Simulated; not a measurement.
Take TiPt3 (space group P6_3/mmc, No. 194; a = 5.520 Å, c = 8.991 Å; a cell from a computed database, its experimental status unchecked) as the base.

Computed with PBEsol, no spin-orbit coupling.

Base values:

* **Pressure**: 0.0 GPa
* **Band gap**: zero

Modification: the cell is scaled by 0.9979 in all directions, atoms relaxed at fixed cell.

Q: Estimate the effect on the pressure, energy relative to the base and band gap.

A: The pressure (mean of the normal stresses, compression positive) goes from zero to 1.7 GPa; the energy grows by 0.5 meV/atom; the band gap remains zero.

Spin-orbit coupling, missing from the scalar runs, can matter with Pt. The cells carry an imposed strain or load. Whether these cells are dynamically stable was not tested. All final runs are without spin polarisation.
